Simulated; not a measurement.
# A self-consistent single point of TaCuS2 (P6_3mc, 8 atoms in the cell) with the unnamed code

Level of theory: PBEsol, PAW files made with PBE (plane waves; the unnamed code).

This input was run:

Unnamed-code input:
```yaml
crystal:
  lattice:
    - [3.371090, 0.000000, 0.000000]
    - [-1.685545, 2.919450, 0.000000]
    - [0.000000, 0.000000, 13.331300]
  atoms:
    - { symbol: Ta, position_ang: [1.685547, 0.973149, 9.945416] }
    - { symbol: Ta, position_ang: [-0.000002, 1.946301, 3.279766] }
    - { symbol: Cu, position_ang: [1.685547, 0.973149, 12.848974] }
    - { symbol: Cu, position_ang: [-0.000002, 1.946301, 6.183324] }
    - { symbol: S, position_ang: [1.685547, 0.973149, 4.884188] }
    - { symbol: S, position_ang: [-0.000002, 1.946301, 11.549838] }
    - { symbol: S, position_ang: [-0.000002, 1.946301, 8.395919] }
    - { symbol: S, position_ang: [1.685547, 0.973149, 1.730269] }
basis:
  ecutwfc: 420.0
kpoints:
  mp_grid: { grid: [8, 8, 2] }
hamiltonian:
  xc: pbesol
  pseudopotentials: { paw: { folder: ./paw }, kind: paw }
scf:
  occupations: { method: fermi_dirac, width: 0.1 }
output:
  forces: true
  eigenvalues: true
  stress: true
```

Log, with long lists cut:

```
WARN the atoms were moved onto the symmetric positions of the space group found under crystal.symmetry.tolerance 1.0e-5 (fractional …
WARN dft: RAYON_NUM_THREADS=1 ignored (pool sized by the plan → 1); use --threads N
Pseudopotentials: kind: paw
Pseudopotential: Ta, paw, valence charge 13
Pseudopotential: Cu, paw, valence charge 19
Pseudopotential: S, paw, valence charge 6
Crystal: 8 atoms, lattice volume = 131.203 Å³
Basis set: ecut = 420 eV, 2589 PW (Γ), exchange–correlation on 48×48×180 points (8 copies of the dense FFT grid, shifted against one another)
Bands: 53, of which v1, the nominal top of the filled ones, is band 44 counted from 1 (43 counted from 0)
Symmetry: 12 space group operations
Space group: P63mc (ITA 186), of the structure as read, at distance tolerance 5.1e-5 Å
k-points: 20 of 128
PAW frozen core: Ta, regenerated for the run's functional, and the local potential with it
PAW frozen core: Cu, regenerated for the run's functional, and the local potential with it
PAW frozen core: S, regenerated for the run's functional, and the local potential with it
Initial density: superposition of atomic densities (chi_scale 0.1, normalization cell, long waves kept (reshape's long-wave potential 0.11 eV rms))
Initial wavefunctions: pseudopotential atomic-orbital guess
Eigensolver: davidson
Functional: x = pbesol(κ = 0.804, μ = 0.12345679012345678), c = pbesol(β = 0.046)
SCF iter   1: F=—  HF=-36345.763072 eV  |F-HF|=—  |Δ(HF+E_count)|=         —  Δρ=2.69e-1  dr2=1.32e2  ethr=3.10e-3  ⟨swp⟩=8.4  Hψ=4529  notcnv=0
all-band conjugate gradients solve this SCF's bands
preconditioner: auto → Kerker (q_TF=auto, 2.553 Å⁻¹)
SCF iter   2: F=—  HF=-36342.305481 eV  |F-HF|=—  |Δ(HF+E_count)|=    3.46e0  Δρ=1.36e-1  dr2=4.38e1  ethr=3.10e-3  ⟨swp⟩=3.0  Hψ=1662  notcnv=0
SCF iter   3: F=—  HF=-36340.162961 eV  |F-HF|=—  |Δ(HF+E_count)|=    2.14e0  Δρ=8.44e-2  dr2=1.40e1  ethr=3.10e-3  ⟨swp⟩=3.1  Hψ=1925  notcnv=0
SCF iter   4: F=—  HF=-36339.343395 eV  |F-HF|=—  |Δ(HF+E_count)|=   8.20e-1  Δρ=4.63e-2  dr2=4.70e0  ethr=3.10e-3  ⟨swp⟩=2.2  Hψ=1375  notcnv=0
SCF iter   5: F=—  HF=-36338.806187 eV  |F-HF|=—  |Δ(HF+E_count)|=   5.37e-1  Δρ=1.07e-2  dr2=2.22e-1  ethr=3.10e-3  ⟨swp⟩=3.1  Hψ=1631  notcnv=0
SCF iter   6: F=—  HF=-36338.779857 eV  |F-HF|=—  |Δ(HF+E_count)|=   2.63e-2  Δρ=3.23e-3  dr2=4.04e-2  ethr=2.53e-4  ⟨swp⟩=2.0  Hψ=1408  notcnv=0
SCF iter   7: F=—  HF=-36338.773541 eV  |F-HF|=—  |Δ(HF+E_count)|=   6.32e-3  Δρ=1.61e-3  dr2=4.48e-3  ethr=4.59e-5  ⟨swp⟩=2.0  Hψ=1528  notcnv=0
SCF iter   8: F=—  HF=-36338.773573 eV  |F-HF|=—  |Δ(HF+E_count)|=   3.21e-5  Δρ=1.37e-3  dr2=2.58e-3  ethr=5.09e-6  ⟨swp⟩=2.0  Hψ=1550  notcnv=0
SCF iter   9: F=—  HF=-36338.773326 eV  |F-HF|=—  |Δ(HF+E_count)|=   2.47e-4  Δρ=8.55e-4  dr2=1.13e-3  ethr=2.93e-6  ⟨swp⟩=1.0  Hψ=1060  notcnv=0
SCF iter  10: F=—  HF=-36338.773125 eV  |F-HF|=—  |Δ(HF+E_count)|=   2.00e-4  Δρ=2.52e-4  dr2=1.17e-4  ethr=1.29e-6  ⟨swp⟩=2.2  Hψ=1398  notcnv=0
SCF iter  11: F=—  HF=-36338.773112 eV  |F-HF|=—  |Δ(HF+E_count)|=   1.28e-5  Δρ=6.94e-5  dr2=6.14e-6  ethr=1.33e-7  ⟨swp⟩=2.0  Hψ=1330  notcnv=0
SCF iter  12: F=—  HF=-36338.773129 eV  |F-HF|=—  |Δ(HF+E_count)|=   1.61e-5  Δρ=1.24e-5  dr2=3.11e-7  ethr=6.97e-9  ⟨swp⟩=2.1  Hψ=1585  notcnv=0
SCF iter  13: F=-36338.773129 eV  HF=-36338.773129 eV  |F-HF|=3.11e-8  |Δ(HF+E_count)|=  8.66e-10  Δρ=4.69e-6  dr2=3.15e-8  ethr=1.14e-10  ⟨swp⟩=7.6  Hψ=4826  notcnv=0
SCF 1 converged in 13 iterations: F = -36338.773129 eV  dr2 = 3.15e-8
SCF converged after 13 iterations
Free energy (F): -36338.773129 eV
Harris-Foulkes:  -36338.773129 eV  (|F-HF|=3.11e-8)
Internal energy: -36338.760279 eV  (E = F + TS)
E sigma→0 (E₀):  -36338.766704 eV
Entropy (-TS):   -0.012849 eV (-1.606 meV/atom)
Fermi energy:    13.226918 eV
--- Per-component energies (eV) ---
  E_band       = -1157.928191
  E_kinetic    = 1736.343087
  E_local      = -13933.322866  (includes V_loc(G=0)·N_el)
  E_nonlocal   = 1915.010751
  E_hartree    = 5921.110325
  E_xc         = -1128.268005
  E_vxc        = -977.252077  (∫ρ·V_xc dr)
  E_paw        = -22296.347645  (= ΣΔE_a)
  E_vpaw       = -1740.946911  (= ΣTr[D̂ρ^β])
  E_aug_tail   = 0.002117  (compensation charges beyond the density's cutoff)
  E_ewald      = -8554.375671
  E_core_change = 1.087628  (= ΣΔE_core)
  E_smearing   = -0.012849  (= −TS)
  E_closure    = 0.000000  (closes the sum)
  Σ components = -36338.773129   (vs F -36338.773129, Δ=0.00e0)
--- Forces (eV/Å), atoms counted from 1 ---
  atom   1  Ta     0.00000000     0.00000000    -0.03541356
  atom   2  Ta     0.00000000    -0.00000000    -0.03541356
  atom   3  Cu     0.00000000    -0.00000000    -0.05526525
  atom   4  Cu     0.00000000     0.00000000    -0.05526525
  atom   5  S      0.00000000     0.00000000    -0.05398144
  atom   6  S      0.00000000    -0.00000000    -0.05398144
  atom   7  S      0.00000000     0.00000000     0.14464837
  atom   8  S     -0.00000000    -0.00000000     0.14464837
  max |Σ_I F_I| component: 2.38e-5 eV/Å
--- Stress (GPa, compression-positive) ---
       -4.866050       0.000000       0.000000
        0.000000      -4.866050       0.000000
        0.000000      -0.000000      -6.441104
  P = ⅓ Tr σ = -5.3911 GPa (-53.911 kbar)
  The stress holds the Pulay correction. Without it, at fixed plane waves, as pw.x and ABINIT print it: P = -5.4543 GPa
--- Band table (eV; the first three rows and the last of 20) ---
  k-point 0: bands = ["-99.6746", "-99.6746", "-57.2729", "-57.2729", "-57.1984", "-57.1984", "-57.1984", "-57.1984", "-55.7194", "-55.7194", "-22.3028", "-22.3027", "-22.0958", "-22.0958", "-22.0958", "-22.0958", "-3.0654", "-2.8808", "-1.6778", [...]
  k-point 1: bands = ["-99.6746", "-99.6746", "-57.2730", "-57.2730", "-57.1984", "-57.1984", "-57.1984", "-57.1984", "-55.7194", "-55.7194", "-22.3028", "-22.3028", "-22.0958", "-22.0958", "-22.0958", "-22.0958", "-2.9821", "-2.9821", "-1.5015", [...]
  k-point 2: bands = ["-99.6746", "-99.6746", "-57.2729", "-57.2729", "-57.1987", "-57.1987", "-57.1985", "-57.1985", "-55.7177", "-55.7177", "-22.2951", "-22.2950", "-22.1365", "-22.1365", "-22.1051", "-22.1051", "-2.8732", "-2.6994", "-1.5662", [...]
  k-point 19: bands = ["-99.6744", "-99.6744", "-57.2727", "-57.2727", "-57.2002", "-57.2002", "-57.1997", "-57.1997", "-55.7065", "-55.7065", "-22.3213", "-22.3213", "-22.2440", "-22.2440", "-22.2411", "-22.2411", "-1.3231", "-1.3231", "-0.6038", [...]
```

The run converged in 13 iterations.

The starting cell comes from a database of computed structures (which also holds hypothetical and non-ambient phases and stackings), without a prior relaxation at this level. Spin-orbit coupling is off. Spin polarisation is off. With a pressure of about -5 GPa the cell is away from its equilibrium volume at this level. The unnamed code's pressure includes its estimate of the finite-basis (Pulay) stress.
